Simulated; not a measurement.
Step 8 of a relaxation of a melt-quenched model of amorphous Hf₁₈O₃₈Ge. It is a model cell: composition and starting density were chosen by hand, and all elements were melted together.

```yaml
crystal:
  lattice:
    - [9.19781, -0.04894, -0.13512]
    - [-0.04894, 9.00904, 0.13295]
    - [-0.13512, 0.13295, 8.90707]
  atoms:
    - { symbol: Hf, position: [0.84815, 0.70529, 0.68037] }
    - { symbol: Hf, position: [0.38434, 0.27083, 0.99949] }
    - { symbol: Hf, position: [0.21315, 0.89731, 0.86702] }
    - { symbol: Hf, position: [0.94922, 0.82618, 0.07258] }
    - { symbol: Hf, position: [0.52621, 0.77969, 0.08095] }
    - { symbol: Hf, position: [0.82553, 0.47985, 0.99026] }
    - { symbol: Hf, position: [0.94535, 0.05311, 0.42595] }
    - { symbol: Hf, position: [0.59277, 0.25141, 0.36417] }
    - { symbol: Hf, position: [0.18652, 0.53277, 0.11553] }
    - { symbol: Hf, position: [0.22325, 0.32382, 0.43970] }
    - { symbol: Hf, position: [0.69946, 0.23912, 0.71076] }
    - { symbol: Hf, position: [0.88576, 0.47404, 0.36253] }
    - { symbol: Hf, position: [0.51066, 0.92922, 0.66215] }
    - { symbol: Hf, position: [0.75997, 0.11581, 0.10315] }
    - { symbol: Hf, position: [0.04864, 0.22508, 0.81839] }
    - { symbol: Hf, position: [0.16780, 0.69548, 0.54566] }
    - { symbol: Hf, position: [0.50710, 0.55722, 0.80500] }
    - { symbol: Hf, position: [0.50854, 0.62382, 0.42364] }
    - { symbol: O, position: [0.54841, 0.18997, 0.13581] }
    - { symbol: O, position: [0.17049, 0.31234, 0.65468] }
    - { symbol: O, position: [0.16012, 0.53524, 0.35874] }
    - { symbol: O, position: [0.29419, 0.92812, 0.65946] }
    - { symbol: O, position: [0.62853, 0.04169, 0.81670] }
    - { symbol: O, position: [0.61778, 0.59042, 0.00672] }
    - { symbol: O, position: [0.61589, 0.72425, 0.64910] }
    - { symbol: O, position: [0.45721, 0.85635, 0.42409] }
    - { symbol: O, position: [0.13857, 0.85840, 0.38051] }
    - { symbol: O, position: [0.26491, 0.32915, 0.17413] }
    - { symbol: O, position: [0.85831, 0.70730, 0.90567] }
    - { symbol: O, position: [0.44245, 0.40394, 0.41807] }
    - { symbol: O, position: [0.43451, 0.79169, 0.87477] }
    - { symbol: O, position: [0.08541, 0.75098, 0.73771] }
    - { symbol: O, position: [0.00754, 0.27746, 0.38450] }
    - { symbol: O, position: [0.90626, 0.16226, 0.65242] }
    - { symbol: O, position: [0.24830, 0.13212, 0.89577] }
    - { symbol: O, position: [0.36640, 0.94327, 0.13009] }
    - { symbol: O, position: [0.77461, 0.35441, 0.18609] }
    - { symbol: O, position: [0.82554, 0.24780, 0.92106] }
    - { symbol: O, position: [0.33802, 0.49443, 0.94687] }
    - { symbol: O, position: [0.27473, 0.11619, 0.39210] }
    - { symbol: O, position: [0.94628, 0.59890, 0.16606] }
    - { symbol: O, position: [0.01222, 0.98642, 0.90884] }
    - { symbol: O, position: [0.95624, 0.02152, 0.19275] }
    - { symbol: O, position: [0.35975, 0.60349, 0.61292] }
    - { symbol: O, position: [0.74742, 0.09264, 0.33828] }
    - { symbol: O, position: [0.71774, 0.89127, 0.09568] }
    - { symbol: O, position: [0.15582, 0.75165, 0.03982] }
    - { symbol: O, position: [0.96812, 0.57921, 0.55021] }
    - { symbol: O, position: [0.73362, 0.35596, 0.49721] }
    - { symbol: O, position: [0.74086, 0.48525, 0.76406] }
    - { symbol: O, position: [0.51462, 0.32952, 0.81652] }
    - { symbol: O, position: [0.04455, 0.41921, 0.95500] }
    - { symbol: O, position: [0.87101, 0.88354, 0.54751] }
    - { symbol: O, position: [0.55421, 0.12997, 0.55158] }
    - { symbol: O, position: [0.40666, 0.64758, 0.22015] }
    - { symbol: O, position: [0.70809, 0.61968, 0.35976] }
    - { symbol: Ge, position: [0.30859, 0.94361, 0.31766] }
```

All values below come from PBE, scalar-relativistic without spin-orbit coupling (plane waves to 420 eV, PAW). Sampling: the zone centre alone; Fermi-Dirac width 0.02 eV; no spin polarisation.

### Question
What forces act on the atoms?

### Answer

```json
[
 {"atom": "Hf1", "Fx": "0.02", "Fy": "0.01", "Fz": "0.02"},
 {"atom": "Hf2", "Fx": "0.00", "Fy": "-0.02", "Fz": "-0.03"},
 {"atom": "Hf3", "Fx": "-0.04", "Fy": "0.00", "Fz": "-0.02"},
 {"atom": "Hf4", "Fx": "-0.03", "Fy": "0.06", "Fz": "-0.02"},
 {"atom": "Hf5", "Fx": "0.03", "Fy": "0.02", "Fz": "0.03"},
 {"atom": "Hf6", "Fx": "0.03", "Fy": "-0.01", "Fz": "0.00"},
 {"atom": "Hf7", "Fx": "-0.14", "Fy": "0.02", "Fz": "0.02"},
 {"atom": "Hf8", "Fx": "-0.14", "Fy": "-0.09", "Fz": "0.02"},
 {"atom": "Hf9", "Fx": "-0.01", "Fy": "0.04", "Fz": "-0.02"},
 {"atom": "Hf10", "Fx": "-0.04", "Fy": "-0.07", "Fz": "-0.01"},
 {"atom": "Hf11", "Fx": "0.02", "Fy": "0.00", "Fz": "0.01"},
 {"atom": "Hf12", "Fx": "-0.04", "Fy": "0.00", "Fz": "-0.01"},
 {"atom": "Hf13", "Fx": "0.03", "Fy": "0.01", "Fz": "0.03"},
 {"atom": "Hf14", "Fx": "0.00", "Fy": "-0.02", "Fz": "-0.01"},
 {"atom": "Hf15", "Fx": "-0.01", "Fy": "-0.01", "Fz": "0.00"},
 {"atom": "Hf16", "Fx": "0.03", "Fy": "0.02", "Fz": "0.03"},
 {"atom": "Hf17", "Fx": "-0.02", "Fy": "0.02", "Fz": "-0.02"},
 {"atom": "Hf18", "Fx": "0.04", "Fy": "0.00", "Fz": "0.06"},
 {"atom": "O19", "Fx": "0.00", "Fy": "0.04", "Fz": "-0.01"},
 {"atom": "O20", "Fx": "0.02", "Fy": "-0.01", "Fz": "-0.04"},
 {"atom": "O21", "Fx": "0.00", "Fy": "0.02", "Fz": "0.00"},
 {"atom": "O22", "Fx": "0.01", "Fy": "-0.03", "Fz": "-0.01"},
 {"atom": "O23", "Fx": "0.00", "Fy": "-0.01", "Fz": "0.00"},
 {"atom": "O24", "Fx": "-0.02", "Fy": "0.00", "Fz": "0.00"},
 {"atom": "O25", "Fx": "0.01", "Fy": "0.01", "Fz": "0.00"},
 {"atom": "O26", "Fx": "-0.02", "Fy": "-0.03", "Fz": "0.03"},
 {"atom": "O27", "Fx": "0.12", "Fy": "-0.01", "Fz": "-0.10"},
 {"atom": "O28", "Fx": "-0.03", "Fy": "-0.02", "Fz": "0.04"},
 {"atom": "O29", "Fx": "0.00", "Fy": "-0.03", "Fz": "-0.01"},
 {"atom": "O30", "Fx": "0.01", "Fy": "0.06", "Fz": "0.03"},
 {"atom": "O31", "Fx": "0.00", "Fy": "-0.01", "Fz": "0.01"},
 {"atom": "O32", "Fx": "0.00", "Fy": "0.01", "Fz": "-0.02"},
 {"atom": "O33", "Fx": "0.08", "Fy": "-0.01", "Fz": "-0.02"},
 {"atom": "O34", "Fx": "0.01", "Fy": "0.01", "Fz": "-0.01"},
 {"atom": "O35", "Fx": "0.01", "Fy": "0.01", "Fz": "-0.01"},
 {"atom": "O36", "Fx": "-0.04", "Fy": "0.02", "Fz": "0.03"},
 {"atom": "O37", "Fx": "0.02", "Fy": "0.01", "Fz": "0.00"},
 {"atom": "O38", "Fx": "-0.01", "Fy": "0.01", "Fz": "0.00"},
 {"atom": "O39", "Fx": "0.01", "Fy": "0.00", "Fz": "0.01"},
 {"atom": "O40", "Fx": "0.29", "Fy": "0.10", "Fz": "-0.07"},
 {"atom": "O41", "Fx": "0.01", "Fy": "0.00", "Fz": "0.02"},
 {"atom": "O42", "Fx": "0.01", "Fy": "-0.02", "Fz": "0.01"},
 {"atom": "O43", "Fx": "-0.01", "Fy": "0.02", "Fz": "-0.01"},
 {"atom": "O44", "Fx": "-0.01", "Fy": "0.01", "Fz": "-0.01"},
 {"atom": "O45", "Fx": "-0.02", "Fy": "-0.03", "Fz": "-0.02"},
 {"atom": "O46", "Fx": "0.00", "Fy": "-0.03", "Fz": "-0.01"},
 {"atom": "O47", "Fx": "0.01", "Fy": "-0.03", "Fz": "0.01"},
 {"atom": "O48", "Fx": "0.00", "Fy": "-0.02", "Fz": "-0.02"},
 {"atom": "O49", "Fx": "-0.01", "Fy": "0.01", "Fz": "-0.01"},
 {"atom": "O50", "Fx": "0.01", "Fy": "0.00", "Fz": "-0.01"},
 {"atom": "O51", "Fx": "0.00", "Fy": "0.00", "Fz": "0.00"},
 {"atom": "O52", "Fx": "0.01", "Fy": "0.01", "Fz": "0.01"},
 {"atom": "O53", "Fx": "0.00", "Fy": "-0.06", "Fz": "0.00"},
 {"atom": "O54", "Fx": "0.06", "Fy": "0.02", "Fz": "0.04"},
 {"atom": "O55", "Fx": "-0.02", "Fy": "-0.03", "Fz": "-0.03"},
 {"atom": "O56", "Fx": "0.00", "Fy": "0.00", "Fz": "-0.01"},
 {"atom": "Ge57", "Fx": "-0.21", "Fy": "0.01", "Fz": "0.08"}
]
```
(forces in eV/Å)
